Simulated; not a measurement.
WS2 (P6₃/mmc, No. 194, 12 atoms in the cell; start mp-1028441) was calculated with LDA (plane waves, PAW).

Output (set-up and result lines):

```
WARN the atoms were moved onto the symmetric positions of the space group found under crystal.symmetry.tolerance 1.0e-5 (fractional …
Crystal: 12 atoms, lattice volume = 209.204 Å³
Basis set: ecut = 520 eV, 5605 PW (Γ), exchange–correlation on 48×48×384 points (8 copies of the dense FFT grid, shifted against one another)
Bands: 64, of which v1, the nominal top of the filled ones, is band 52 counted from 1 (51 counted from 0)
Symmetry: 48 space group operations
Space group: P63/mmc (ITA 194), of the structure as read, at distance tolerance 5.9e-5 Å
k-points: 38 of 288
Functional: x = slater, c = lda
SCF iter   1: F=—  HF=-47486.742583 eV  |F-HF|=—  |Δ(HF+E_count)|=         —  Δρ=9.77e-3  dr2=2.96e-1
SCF iter   2: F=—  HF=-47486.697944 eV  |F-HF|=—  |Δ(HF+E_count)|=   4.46e-2  Δρ=4.00e-3  dr2=1.64e-2
  ...
SCF iter   7: F=—  HF=-47486.696970 eV  |F-HF|=—  |Δ(HF+E_count)|=   2.42e-4  Δρ=2.24e-6  dr2=1.11e-8
SCF iter   8: F=-47486.696970 eV  HF=-47486.696970 eV  |F-HF|=9.46e-11  |Δ(HF+E_count)|=   6.13e-9  Δρ=3.38e-7  dr2=2.70e-10
SCF 1 converged in 8 iterations: F = -47486.696970 eV  dr2 = 2.70e-10
SCF converged after 8 iterations
Free energy (F): -47486.696970 eV
Internal energy: -47486.696970 eV  (E = F + TS)
E sigma→0 (E₀):  -47486.696970 eV
Fermi energy:    12.200767 eV
--- Forces (eV/Å), atoms counted from 1 ---
  atom   1  W      0.00000000    -0.00000000     0.00000000
  atom   2  W      0.00000000     0.00000000     0.00000000
  atom   3  W      0.00000000    -0.00000000     0.00000000
  atom   4  W     -0.00000000     0.00000000     0.00000000
  atom   5  S      0.00000000    -0.00000000     0.45772373
  atom   6  S     -0.00000000     0.00000000    -0.45772373
  atom   7  S     -0.00000000    -0.00000000     0.45772373
  atom   8  S      0.00000000     0.00000000    -0.45772373
  atom   9  S      0.00000000     0.00000000     0.45772373
  atom  10  S      0.00000000    -0.00000000    -0.45772373
  atom  11  S     -0.00000000     0.00000000     0.45772373
  atom  12  S      0.00000000    -0.00000000    -0.45772373
--- Stress (GPa, compression-positive) ---
       -4.221656       0.000000       0.000000
        0.000000      -4.221656       0.000000
        0.000000       0.000000      -4.265214
  P = ⅓ Tr σ = -4.2362 GPa (-42.362 kbar)
```

Task: Write an input file that could have produced this run (the log leaves some choices open).

Result: One answer among several that fit: 
Input:
```yaml
crystal:
  lattice:
    - [3.15405814, 0.0, 0.0]
    - [-1.57702907, 2.7314944743, 0.0]
    - [0.0, 0.0, 24.2828183585]
  atoms:
    - { symbol: W, position: [0.6666666667, 0.3333333333, 0.3749948998] }
    - { symbol: W, position: [0.3333333333, 0.6666666667, 0.6250051002] }
    - { symbol: W, position: [0.6666666667, 0.3333333333, 0.8750008324] }
    - { symbol: W, position: [0.3333333333, 0.6666666667, 0.1249991676] }
    - { symbol: S, position: [0.6666666667, 0.3333333333, 0.0601495309] }
    - { symbol: S, position: [0.3333333333, 0.6666666667, 0.9398504691] }
    - { symbol: S, position: [0.6666666667, 0.3333333333, 0.5601571347] }
    - { symbol: S, position: [0.3333333333, 0.6666666667, 0.4398428653] }
    - { symbol: S, position: [0.3333333333, 0.6666666667, 0.3101506368] }
    - { symbol: S, position: [0.6666666667, 0.3333333333, 0.6898493632] }
    - { symbol: S, position: [0.3333333333, 0.6666666667, 0.8101552831] }
    - { symbol: S, position: [0.6666666667, 0.3333333333, 0.1898447169] }
basis:
  ecutwfc: 520
  ecutrho_ratio: 4
  xc_grid: 2
kpoints:
  mp_grid: { grid: [12, 12, 2] }
  band_path:
    path:
      - [0.0, 0.0, 0.0]
      - [0.045455, 0.0, 0.0]
      - [0.090909, 0.0, 0.0]
      - [0.136364, 0.0, 0.0]
      - [0.181818, 0.0, 0.0]
      - [0.227273, 0.0, 0.0]
      - [0.272727, 0.0, 0.0]
      - [0.318182, 0.0, 0.0]
      - [0.363636, 0.0, 0.0]
      - [0.409091, 0.0, 0.0]
      - [0.454545, 0.0, 0.0]
      - [0.5, 0.0, 0.0]
      - [0.472222, 0.055556, 0.0]
      - [0.444444, 0.111111, 0.0]
      - [0.416667, 0.166667, 0.0]
      - [0.388889, 0.222222, 0.0]
      - [0.361111, 0.277778, 0.0]
      - [0.333333, 0.333333, 0.0]
      - [0.307692, 0.307692, 0.0]
      - [0.282051, 0.282051, 0.0]
      - [0.25641, 0.25641, 0.0]
      - [0.230769, 0.230769, 0.0]
      - [0.205128, 0.205128, 0.0]
      - [0.179487, 0.179487, 0.0]
      - [0.153846, 0.153846, 0.0]
      - [0.128205, 0.128205, 0.0]
      - [0.102564, 0.102564, 0.0]
      - [0.076923, 0.076923, 0.0]
      - [0.051282, 0.051282, 0.0]
      - [0.025641, 0.025641, 0.0]
      - [0.0, 0.0, 1.0]
      - [0.045455, 0.0, 1.0]
      - [0.090909, 0.0, 1.0]
      - [0.136364, 0.0, 1.0]
      - [0.181818, 0.0, 1.0]
      - [0.227273, 0.0, 1.0]
      - [0.272727, 0.0, 1.0]
      - [0.318182, 0.0, 1.0]
      - [0.363636, 0.0, 1.0]
      - [0.409091, 0.0, 1.0]
      - [0.454545, 0.0, 1.0]
      - [0.5, 0.0, 1.0]
      - [0.472222, 0.055556, 1.0]
      - [0.444444, 0.111111, 1.0]
      - [0.416667, 0.166667, 1.0]
      - [0.388889, 0.222222, 1.0]
      - [0.361111, 0.277778, 1.0]
      - [0.333333, 0.333333, 1.0]
      - [0.307692, 0.307692, 1.0]
      - [0.282051, 0.282051, 1.0]
      - [0.25641, 0.25641, 1.0]
      - [0.230769, 0.230769, 1.0]
      - [0.205128, 0.205128, 1.0]
      - [0.179487, 0.179487, 1.0]
      - [0.153846, 0.153846, 1.0]
      - [0.128205, 0.128205, 1.0]
      - [0.102564, 0.102564, 1.0]
      - [0.076923, 0.076923, 1.0]
      - [0.051282, 0.051282, 1.0]
      - [0.025641, 0.025641, 1.0]
    npoints: 1
hamiltonian:
  xc: lda
  dispersion: none
  pseudopotentials: { kind: paw }
scf:
  occupations: { method: fermi_dirac, width: 0.01 }
  convergence: { dr2_threshold: 0.0000000012 }
output:
  forces: true
  stress: true
  eigenvalues: true
  write_bands: true
```

The PAW data were made under PBE.

Note: cell and atoms aren't relaxed at this level (largest force component 0.46 eV/Å, pressure -4.2 GPa). Note: the cell has widely spaced layers and the level no dispersion term, so their spacing and the moduli can rest on weak binding.

A start named mp-… is a Materials Project structure, which need not be a measured phase.
